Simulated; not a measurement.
# CaScO₃ (model structure, started from the PbTiO3 type, P4mm, No. 99, 5 atoms in the cell): properties by level of theory

| level (code) | lattice parameter a (Å) | c axis length (Å) | bulk modulus (GPa) | cohesive energy (eV/atom) |
|---|---|---|---|---|
| LDA | 3.990 | 4.101 | … | 6.71 |
| PBEsol | 4.043 | … | 95.6 | 6.11 |
| r²SCAN | 4.065 | 4.152 | 96.7 | 5.81 |

Task: Some entries are withheld; supply them.

Result: 
- LDA, bulk modulus (GPa): 105
- PBEsol, c axis length (Å): 4.141

Caveats: the bulk modulus is −V dP/dV from two relaxed cells at ±2 % in volume (LDA, PBEsol, r²SCAN). The program's density-functional and Hartree–Fock values are scalar-relativistic unless marked +SOC, with PAW data made under PBE.

The crystal was run without spin polarisation. Its formula leaves one hole per cell in the O 2p bands, so it is a metal in these runs, and a magnetic state may lie lower. Free atoms are spin-polarised, in the lowest state found; at levels without +SOC their spin–orbit coupling is left out.

A model structure was made by putting elements into a prototype or built by hand; it is no filed structure, need not be a known phase, and can be a saddle point held by its symmetry.
